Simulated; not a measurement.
**fcc Al (1 1 1) on kappa Ga2O3 (0 0 1) (film strained to the substrate, started from cuts of the bulks and a machine-learned relaxation; slabs Ga32O48 and Al24)**

A periodic stack without vacuum, fcc Al (1 1 1) on kappa Ga2O3 (0 0 1) (film strained to the substrate, started from cuts of the bulks and a machine-learned relaxation; slabs Ga32O48 and Al24): substrate slab Ga32O48, film Al24, surface cells [[0, 1], [-1, 0]] and [[-3, 3], [-1, -1]], film strained by +2.6 and +3.4 %, outermost planes O/Ga and Al/Al as cut, which need not be the usual terminations; the oxide slab keeps the Ga2O3 ratio.

The start was prepared with a machine-learned potential, and the result is one local minimum, with the in-plane cell held and forces under 0.04 eV/Å; the film can end far from its bulk form.

Method: PBE (plane waves to 420 eV, PAW). Scalar-relativistic, without spin–orbit coupling; the runs are not spin-polarised; PBE gaps are too small against experiment. Its k-point mesh 3×5×1, Fermi–Dirac width 0.05 eV.

The interface area is 45.0 Å². The period is 29.11 Å and the heights between the outermost atoms of the two slabs at the two interfaces are 2.45 and -0.26 Å (negative because the outermost Al atoms there reach past the outermost O atoms of the oxide, so the slabs interpenetrate). The Al–O contacts across the interfaces within 1.22 times the sum of covalent radii comes out as 12, mean 1.83 Å and the Al–Ga contacts across the interfaces within 1.22 times the sum of covalent radii is 6, mean 2.61 Å.

```xyz
104
Lattice="8.7991 0.0002 0.0331 0.0001 5.1175 -0.0675 -1.3568 -2.5173 29.1445" Properties=species:S:1:pos:R:3 pbc="T T T"
Ga     0.3365     4.0527     9.1468
Ga     4.1612     1.4929     9.1947
Ga     5.8785     4.0114     9.2959
Ga     7.4183     1.4533     9.3340
O      7.5868     5.4105    -0.2427
O      5.7102     2.8260    -0.2567
O      8.0034     3.0425     0.8516
O      5.2963     0.4431     0.9475
O      1.2146     4.7947     1.3424
O      3.3284     2.2238     1.4147
Ga     3.0651     4.1235     1.3999
Ga     1.4637     1.5848     1.4466
Ga     7.5791     3.1532     2.6835
Ga     5.7780     0.5912     2.7494
O      5.9298     3.9174     3.1688
O      7.4291     1.3654     3.1915
O      3.0942     4.1587     3.4241
O      1.4467     1.5935     3.4666
O      0.0260     4.0469     3.6636
O      4.5194     1.4878     3.7368
Ga     4.6532     3.2323     4.5074
Ga     8.6816     0.6722     4.5522
Ga     1.5402     3.2801     4.4972
Ga     2.9896     0.7196     4.5347
O      2.9703     2.5550     5.6219
O      1.5504    -0.0082     5.6493
O      4.3415    -0.3128     5.8085
O      0.1807     2.2487     5.7583
O      5.9681     2.4711     5.7895
O      7.3530    -0.0882     5.8186
Ga     7.5357     3.2986     6.3767
Ga     5.7817     0.7385     6.4041
Ga     3.1598     3.9661     7.2087
Ga     1.3522     1.4093     7.2345
O      1.5697     3.1830     7.9576
O      2.9371     0.6247     7.9938
O      7.4658     3.1863     8.2562
O      5.8387     0.6258     8.2833
O      4.4812     3.1631     8.3051
O      0.0224     0.6041     8.3193
Ga     0.4048    -0.9522    18.6715
Ga     4.0277     1.5986    18.6641
Ga     5.7776    -0.9704    18.7899
Ga     7.4401     1.5849    18.7503
O      7.2941    -0.2751    10.4573
O      5.9955     2.2825    10.4187
O     -0.0537     2.5450    10.4509
O      4.5432    -0.0135    10.5024
O      1.5255    -0.2266    10.5377
O      2.9647     2.3315    10.5110
Ga     3.1043     4.0863    11.0662
Ga     1.3807     1.5278    11.0931
Ga     7.5131     3.4208    11.9358
Ga     5.7694     0.8626    11.9613
O      5.9417    -0.8804    12.7695
O      7.3339     1.6783    12.7424
O      3.0430    -0.8797    13.0046
O      1.4316     1.6805    12.9636
O      0.0478    -0.8691    13.0535
O      4.4284     1.6890    13.0397
Ga     4.7198     3.3816    13.8926
Ga    -0.2494     0.8223    13.9091
Ga     1.4536     3.4341    13.9858
Ga     3.0118     0.8752    14.0238
O      2.8922     2.6411    15.0943
O      1.5602     0.0859    15.1185
O      4.3267    -0.1805    15.2311
O      0.1283     2.3801    15.1810
O      5.9010     2.5984    15.2725
O      7.3543     0.0375    15.3085
Ga     7.4897     3.4124    15.8365
Ga     5.7622     0.8527    15.8581
Ga     3.1120    -1.0525    16.6695
Ga     1.3400     1.5090    16.6246
O      1.5619     3.2589    17.4050
O      2.8772     0.6966    17.4474
O      7.4316     3.3152    17.7383
O      5.8110     0.7536    17.7577
O      4.3930     3.2690    17.7518
O      0.0422     0.7172    17.7641
Al     2.9843    -0.9821    21.3847
Al     0.1054    -0.9120    21.2152
Al     1.5112     1.6342    21.2928
Al     5.8911    -0.9428    21.3411
Al     7.3063     1.5955    21.2930
Al     4.3885     1.6059    21.2131
Al     3.0457     2.4764    23.5818
Al     0.0061     2.6064    23.4505
Al     1.4507     0.0456    23.5397
Al     5.8876     2.5451    23.6492
Al     7.3192    -0.0212    23.6506
Al     4.4787    -0.0313    23.6505
Al     2.9689     0.8036    25.8995
Al    -0.0396     1.0442    25.7714
Al     1.4789    -1.6154    25.6973
Al     5.9428     0.8556    26.0474
Al     7.3276    -1.6264    26.0596
Al     4.3398    -1.7800    26.1463
Al     2.9453    -0.8112    29.1568
Al     0.2706    -0.5201    27.9314
Al     1.5766     2.0778    27.8889
Al     6.0357    -0.4681    28.5483
Al     7.6708     1.7953    29.1102
Al     4.5812     2.0816    28.5808
```
